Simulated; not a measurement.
# CsPbBr3: pressure series

The reference is CsPbBr₃ in the cubic perovskite structure (space group Pm-3m, No. 221; a = 5.9376 Å).

Cell and atoms are relaxed at each pressure.

Computed with r2SCAN, without spin-orbit coupling.

```json
[
 {"variant": "base", "volume per atom": "41.87 Å³", "band gap": "2.03 eV"},
 {"variant": "pressure −2 GPa", "volume per atom": "47.58 Å³", "band gap": "2.44 eV"},
 {"variant": "pressure −1 GPa", "volume per atom": "44.17 Å³", "band gap": "2.23 eV"},
 {"variant": "pressure 1.8 GPa", "volume per atom": "38.97 Å³", "band gap": "1.71 eV"},
 {"variant": "pressure 4.2 GPa", "volume per atom": "36.32 Å³", "band gap": "1.34 eV"},
 {"variant": "pressure 9 GPa", "volume per atom": "32.90 Å³", "band gap": "0.70 eV"},
 {"variant": "pressure 18 GPa", "volume per atom": "29.08 Å³", "band gap": "zero"},
 {"variant": "pressure 30 GPa", "volume per atom": "26.09 Å³", "band gap": "zero"},
 {"variant": "pressure 45 GPa", "volume per atom": "23.67 Å³", "band gap": "zero"},
 {"variant": "pressure 60 GPa", "volume per atom": "21.94 Å³", "band gap": "zero"}
]
```

The mesh was chosen for an insulator and is coarse for the gapless case. With Pb present, leaving out spin-orbit coupling can change the band edges. Load acts through the strain it causes; cell and atoms are relaxed under it. Stability against distortions was not tested. Competing high-pressure phases were not computed. All final runs are without spin polarisation. Many cubic perovskites are stable only at high temperature; tilts and polar distortions were not tested. This is not the structure that CsPbBr3 has at room temperature and ambient pressure. The zero or small gap of CsPbBr3 under pressure 18 GPa, CsPbBr3 under pressure 30 GPa, CsPbBr3 under pressure 45 GPa and CsPbBr3 under pressure 60 GPa can change with the level of theory.
